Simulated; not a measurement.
Lattice parameter a of HgBr (I4/mmm, No. 139) at several levels of theory

No measured value is used here.

```json
[
 {"level (code)": "LDA", "value (Å)": "4.462"},
 {"level (code)": "PBE", "value (Å)": "…"},
 {"level (code)": "PBEsol", "value (Å)": "4.611"},
 {"level (code)": "PBE-D3(BJ)", "value (Å)": "4.651"},
 {"level (code)": "PBE-D4", "value (Å)": "4.651"},
 {"level (code)": "r²SCAN", "value (Å)": "4.736"},
 {"level (code)": "r²SCAN-D4", "value (Å)": "…"},
 {"level (code)": "r²SCAN+rVV10", "value (Å)": "…"},
 {"level (code)": "HSE06", "value (Å)": "4.930"}
]
```

**Question.** What belongs in the gaps?

**Answer.** 
- PBE, value (Å): 4.958
- r²SCAN-D4, value (Å): 4.666
- r²SCAN+rVV10, value (Å): 4.607

Density-functional levels without +SOC have no spin–orbit coupling. K meshes differ between the levels. The program's density-functional and Hartree–Fock values are scalar-relativistic unless marked +SOC, with PAW data made under PBE.
